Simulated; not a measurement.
## What P = 1.5 GPa does to B

Consider B (space group Cmce, No. 64; a = 2.938 Å, b = 5.324 Å, c = 3.264 Å). This is a hypothetical cell with four atoms in the primitive cell, not the icosahedral, semiconducting boron found at ambient pressure.

Perturbation: a hydrostatic pressure of 1.5 GPa.

The values are results of PBE (PAW, scalar-relativistic without spin-orbit coupling), not measurements. Settings: 13×13×10 k-points, 0.05 eV Fermi–Dirac smearing.

- Volume per atom = 6.35 Å³ (base 6.38 Å³)
- Density = 2.83 g/cm³ (base 2.81 g/cm³)
- Shortest interatomic distance = 1.759 Å (base 1.762 Å)
- Enthalpy H = E + PV relative to the base's energy = +0.06 eV/atom
- Band gap = zero (base zero)

No symmetry-breaking start was tried, so stability is untested.
